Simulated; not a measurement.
The starting structures come from a database of crystals and need not be the phases stable at ambient conditions.

By PBEsol, the system below comes out a metal.

Crystal: FeGe (P6/mmm, not sure to be the ambient phase, 6 atoms a cell, 14.8 Å³ an atom, -10 GPa at this level); planes in its conventional cell. The ferromagnetic order is imposed.

The numbers are results of PBEsol (plane waves, PAW), not measurements.

Ballistic conductance counts the channels of both spins, as a mean over 0.1 eV about the Fermi level; spin-orbit coupling is left out.

```
plane  area (Å²)  G/A (10¹⁵ S/m²)
-----  ---------  ---------------
(100)       20.6             0.51
(001)       21.6                ?
```

**Question.** Fill in the missing entries.

**Answer.** 
- (001), G/A (10¹⁵ S/m²): 0.96
